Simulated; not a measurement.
Antifluorite Li2Te was calculated with HSE06 (PAW).

Numerical settings: plane-wave cutoff 460 eV, 8×8×8 k mesh, Fermi–Dirac smearing 0.01 eV, scalar-relativistic PAW data made under PBE.

The cell has the measured lattice: a = b = c = 6.517 Å, α = β = γ = 90.00°.

Predict the band gap and smallest direct gap on the k points sampled.


* **band gap**: 3.20 eV (on the SCF k mesh)
* **smallest direct gap on the k points sampled**: 3.97 eV

Note: cell and atoms aren't relaxed at this level (pressure -0.4 GPa).

Spin–orbit coupling is not included; with these elements it can move the gap by several tenths of an eV or more.

Static lattice: no zero-point or thermal effects.
